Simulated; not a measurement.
The reference is CdS in the wurtzite structure (space group P6_3mc, No. 186; a = 4.1962 Å, c = 6.8295 Å). Axes: x lies along a and z along c of the hexagonal cell.

Level of theory: PBE, scalar-relativistic without spin-orbit coupling.

Modification: a pure shear with ε_xz = ε_zx = 0.0176; the atoms relax in the strained cell.

Predict the stress tensor and what it implies for the stiffness.

Stress of the strained cell less that of the base (GPa, compression positive):
```
  -0.03    0.00   -0.53
   0.00    0.01    0.00
  -0.53    0.00   -0.01
```

Then −Δσ/γ with γ = 2ε = 0.0352 gives secant stiffness values (nonlinear terms included at this strain): C55 ≈ 15 GPa.

Stability against distortions was not tested.
